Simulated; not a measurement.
Consider SiC in the wurtzite structure (space group P6_3mc, No. 186).

```yaml
crystal:
  lattice:
    - [3.07595, 0.00000, 0.00000]
    - [-1.53798, 2.66386, 0.00000]
    - [0.00000, 0.00000, 5.04779]
  atoms:
    - { symbol: Si, position: [0.66667, 0.33333, 0.00051] }
    - { symbol: Si, position: [0.33333, 0.66667, 0.50051] }
    - { symbol: C, position: [0.66667, 0.33333, 0.62469] }
    - { symbol: C, position: [0.33333, 0.66667, 0.12469] }
```

Levels (PAW, earlier PAW set): PBEsol (420 eV, no spin-orbit coupling); HSE06 (420 eV, no SOC).

The geometry is relaxed with PBEsol.

| Item | Result |
|---|---|
| PBEsol lowest conduction level above the VBM at special points | K 2.13 eV; M 2.66 eV; L 3.18 eV; Γ 4.73 eV |

**Question.** How does going to HSE06 change the lowest conduction level above the VBM at special points?

**Answer.** The lowest conduction level above the VBM at special points becomes K 3.16 eV; M 3.74 eV; L 4.27 eV; Γ 5.95 eV (PBEsol: K 2.13 eV; M 2.66 eV; L 3.18 eV; Γ 4.73 eV).

Single points use the geometry relaxed with PBEsol. The hybrid gap comes from the SCF mesh plus the semilocal run's edge points and a few special points and is an upper bound. The levels and masses belong to the bands next to the band gap. No phonon test of stability was made.
